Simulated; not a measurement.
# bcc Mo (1 1 0) on silicon (0 0 1), 2 As added to 5 surface sites at each interface (film strained to the substrate, faces as cut)

A periodic stack without vacuum, bcc Mo (1 1 0) on silicon (0 0 1), 2 As added to 5 surface sites at each interface (film strained to the substrate, faces as cut): substrate slab Si60, film Mo50As4, surface cells [[0, -1], [5, 1]] and [[3, 1], [8, 6]], film strained by +1.2 and +4.6 %, faces Si/Si and Mo/Mo as cut.

The start was prepared with a machine-learned potential, and the result is one local minimum, with the in-plane cell held and forces under 0.04 eV/Å; the film can end far from its bulk form.

These are PBE (plane waves to 420 eV, PAW) values and carry that method's errors. No spin–orbit coupling; the runs are not spin-polarised; PBE gaps are too small against experiment. Its k-point mesh 6×2×1, Fermi–Dirac width 0.05 eV.

- interface area: 74.8 Å²
- period: 28.12 Å
- gaps between the outermost atoms of silicon and film at the two interfaces, with the added As counted as film (the Mo lies further out): 0.25 and -0.36 Å
- Mo–Si contacts across the interfaces within 1.22 times the sum of covalent radii: 26, mean 2.67 Å
- As–Si contacts across the interfaces within 1.22 times the sum of covalent radii: 9, mean 2.50 Å
- hole barrier (PBE): 0.27 eV
- electron barrier (PBE): 0.34 eV

```
Mo25As2Si30
1.0
    5.47006    -0.00003    -0.03960
    8.20547    13.67477     0.01860
   -0.47395     0.84836    28.13381
Si Mo As
60 50 4
Direct
  0.03212   0.00988   0.04501
  0.19808   0.21153   0.05005
  0.37245   0.41803   0.05421
  0.63749   0.62257   0.05226
  0.79914   0.81980   0.04290
  0.22725   0.08659   0.99850
  0.20212   0.33672   0.00445
  0.23533   0.52757   0.98613
  0.66617   0.72805   0.99481
  0.83909   0.93602   0.99464
  0.53731   0.00904   0.14255
  0.72919   0.20962   0.14601
  0.92289   0.40921   0.14850
  0.13560   0.61329   0.14853
  0.33574   0.80533   0.14413
  0.63462   0.11319   0.09419
  0.81141   0.31484   0.09821
  0.01329   0.51692   0.10524
  0.21083   0.71248   0.09334
  0.42707   0.90820   0.09605
  0.06042   0.00092   0.24157
  0.25467   0.20089   0.24263
  0.44773   0.40249   0.24423
  0.65609   0.60200   0.24458
  0.85431   0.80388   0.24272
  0.14951   0.10478   0.19264
  0.34145   0.30500   0.19504
  0.54043   0.50657   0.19704
  0.73963   0.70655   0.19550
  0.94549   0.90506   0.19244
  0.58539   0.99429   0.34011
  0.77739   0.19430   0.33882
  0.96922   0.39512   0.34107
  0.16866   0.59747   0.34126
  0.38735   0.79313   0.34054
  0.66860   0.09747   0.29025
  0.86642   0.29813   0.29116
  0.06187   0.49890   0.29351
  0.26375   0.69937   0.29214
  0.46953   0.89855   0.29171
  0.12566   0.98181   0.43759
  0.29925   0.18783   0.43317
  0.47571   0.39298   0.43797
  0.68375   0.58778   0.43985
  0.91946   0.78779   0.43920
  0.18772   0.08973   0.38720
  0.39084   0.29241   0.38744
  0.57558   0.49341   0.38929
  0.78900   0.69138   0.39260
  0.00182   0.88963   0.38840
  0.75485   0.96288   0.54202
  0.82072   0.18079   0.51924
  0.89236   0.39681   0.54252
  0.10255   0.60641   0.53687
  0.55098   0.75372   0.53696
  0.70735   0.07736   0.47994
  0.91396   0.29102   0.48029
  0.08110   0.48568   0.49121
  0.31234   0.68442   0.49211
  0.54643   0.88139   0.49066
  0.65120   0.37843   0.61510
  0.04045   0.47568   0.61320
  0.84300   0.67309   0.61366
  0.44771   0.57270   0.61110
  0.64694   0.87011   0.61320
  0.23789   0.77293   0.61077
  0.03674   0.96636   0.61466
  0.84442   0.17318   0.61363
  0.44441   0.07716   0.61688
  0.24404   0.26929   0.61699
  0.05387   0.21797   0.69145
  0.46112   0.31655   0.69133
  0.26567   0.51891   0.68852
  0.86725   0.42045   0.69068
  0.06377   0.71608   0.68905
  0.65912   0.61905   0.68925
  0.45458   0.81656   0.68848
  0.26530   0.01756   0.69124
  0.85591   0.91428   0.69053
  0.67404   0.11560   0.69101
  0.48291   0.06058   0.76845
  0.88250   0.16110   0.76882
  0.67789   0.36344   0.76783
  0.28494   0.26087   0.76755
  0.47749   0.56347   0.76728
  0.08139   0.46171   0.76746
  0.87730   0.66308   0.76674
  0.68054   0.86084   0.76748
  0.27690   0.76258   0.76799
  0.08420   0.95994   0.76833
  0.90164   0.90618   0.84712
  0.31290   0.00242   0.84596
  0.10051   0.20671   0.84520
  0.70012   0.10377   0.84547
  0.89591   0.40594   0.84399
  0.49728   0.30687   0.84709
  0.29150   0.50762   0.84383
  0.09078   0.70919   0.84458
  0.69680   0.60711   0.84412
  0.49879   0.80548   0.84693
  0.32209   0.75350   0.92320
  0.72605   0.84725   0.92547
  0.51597   0.04918   0.92316
  0.12233   0.94902   0.92437
  0.33145   0.25149   0.92313
  0.93923   0.14367   0.91735
  0.71216   0.35582   0.92014
  0.49857   0.55702   0.91805
  0.09554   0.44992   0.92208
  0.92139   0.65053   0.92039
  0.44283   0.32328   0.55146
  0.21232   0.03321   0.55151
  0.72345   0.24414   0.98747
  0.74025   0.48977   0.99896
```
